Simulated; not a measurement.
# Ir, response to strain

The parent structure is Ir in the fcc (Cu type) structure (space group Fm-3m, No. 225; relaxed with 0.1 eV smearing).

```
CELL_PARAMETERS angstrom
      0.00000     1.91555     1.91555
      1.91555     0.00000     1.91555
      1.91555     1.91555     0.00000
ATOMIC_POSITIONS crystal
  Ir 0.00000 0.00000 0.00000
```

Cartesian axes are those of the cell as printed.

Strains are applied to the cell and any free atomic positions relax; under biaxial strain the out-of-plane vector relaxes too.

Level of theory: PBEsol/PAW, scalar-relativistic without spin-orbit coupling.

Candidates:
(a) biaxial strain +0.42 %, plane normal [111], relaxed out of plane
(b) biaxial strain −0.42 %, plane normal [111], relaxed out of plane
(c) biaxial strain −1.67 %, plane normal [111], relaxed out of plane

Notes on the quantities. in-plane stress: mean in-plane stress (compression positive).

Q: Order them by in-plane stress, highest first.

A: (c) biaxial strain −1.67 %, plane normal [111], relaxed out of plane (+16.0 GPa), (b) biaxial strain −0.42 %, plane normal [111], relaxed out of plane (+3.7 GPa), (a) biaxial strain +0.42 %, plane normal [111], relaxed out of plane (-3.5 GPa)

No phonon test of stability was made. All final runs are without spin polarisation.
